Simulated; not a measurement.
The work function (top / bottom face where they differ) in a series of structures.

Cell A: a slab of Cu (fcc, Fm-3m) cut along (111), 16 atoms, oblique cell of 5.13 × 2.57 Å (11.4 Å²), symmetry P2/m within 0.02 Å, 14.4 Å thick under 15 Å of vacuum, in-plane vectors held at the crystal's; planes from bottom to top: H | Cu2 × 7 | H; added, foreign or displaced atoms, above the top plane and below the bottom plane: two times H bound to 3 Cu at 1.71–1.75 Å; spin state with PBE: run without spin, k-point mesh 10×21×1.
```
Cu7H
1.0
    5.13214     0.00000     0.00000
    1.28304     2.22228     0.00000
    0.00000     0.00000    29.51244
Cu H
14 2
Direct
  0.00467   0.99572   0.28436
  0.50453   0.99588   0.28805
  0.16714   0.33308   0.35666
  0.66641   0.33379   0.35953
  0.83500   0.66505   0.42907
  0.33153   0.66862   0.42890
  0.00000   0.00000   0.50000
  0.50000   0.00000   0.50000
  0.16500   0.33495   0.57093
  0.66847   0.33138   0.57110
  0.83286   0.66692   0.64334
  0.33359   0.66621   0.64047
  0.99533   0.00428   0.71564
  0.49547   0.00412   0.71195
  0.16517   0.33437   0.74429
  0.83483   0.66563   0.25571
```

Cell B: a slab of Cu (fcc, Fm-3m) cut along (111), 9 atoms, hexagonal cell of 2.57 Å (5.7 Å²), symmetry P-3m1 within 0.02 Å, 14.4 Å thick under 15 Å of vacuum, in-plane vectors held at the crystal's; planes from bottom to top: H | Cu × 7 | H; added, foreign or displaced atoms, above the top plane and below the bottom plane: two times H bound to 3 Cu at 1.70 Å; spin state with PBE: run without spin, k-point mesh 21×21×1.
```yaml
crystal:
  lattice:
    - [2.56607, 0.00000, 0.00000]
    - [1.28304, 2.22228, 0.00000]
    - [0.00000, 0.00000, 29.51244]
  atoms:
    - { symbol: Cu, position: [0.00000, 0.00000, 0.28448] }
    - { symbol: Cu, position: [0.33333, 0.33333, 0.35816] }
    - { symbol: Cu, position: [0.66667, 0.66667, 0.42894] }
    - { symbol: Cu, position: [0.00000, 0.00000, 0.50000] }
    - { symbol: Cu, position: [0.33333, 0.33333, 0.57106] }
    - { symbol: Cu, position: [0.66667, 0.66667, 0.64184] }
    - { symbol: Cu, position: [0.00000, 0.00000, 0.71552] }
    - { symbol: H, position: [0.33333, 0.33333, 0.74391] }
    - { symbol: H, position: [0.66667, 0.66667, 0.25609] }
```

Computed with an electronic-structure code (plane waves, PAW), its PAW set soft_1, cutoff 500 eV. The structures are at rest with PBE, within the held lattices; other levels are single points on them. Neutral cells; Fermi-Dirac smearing of at most 0.10 eV in the solids, energies taken to zero width. The lattices are those relaxed with PBE, so at other levels the solids can be strained. No structure search was made; lower ones may exist. Values are for these cell sizes. A dispersion term ran beside these levels; it doesn't touch the electrons. Vacuum level less Fermi level; the slabs are metallic.

Question: Predict the work function (top / bottom face where they differ) (eV) of each cell with r2SCAN.

Answer: 
| system | r2SCAN |
|---|---|
| A | 4.88 |
| B | 4.94 |

With r2SCAN the top face's value of B exceeds that of A by 0.06 eV.

The program is a first-principles code.
